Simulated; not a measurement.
Surface energy of the (310) surface of bcc Ta in its 1x1 cell, outermost plane spacing 1.05 Å in the ideal cut, worked from total energies, which count from the potentials' own zero.

The numbers are results of PBEsol, at the PBE geometry (plane waves to 420 eV, PAW), not measurements.

Slab: 11 atoms, 10.5 Å thick at the start (thin: gaps and levels are the slab's own); k 12x7x1, smearing 0.1 eV, dipole-corrected; single point; on the structure that PBE left under its start's symmetry; no spin, no spin-orbit, no U.

| quantity | value |
|---|---|
| slab, Ta11 | -107865.2032 eV |
| bulk cell, Ta, on the slab's in-plane mesh | -9806.4858 eV |
| area of one face | 17.418 Å² |

**Question.** What surface energy follows, as the mean over the slab's two faces?

**Answer.** the slab holds N = 11 bulk cells, so E(slab) − N·E(bulk) = 6.140 eV. Divided by 2A = 34.84 Å² this is 176.3 meV/Å², and with 1 eV/Å² = 16.02 J/m², γ = 2.82 J/m².
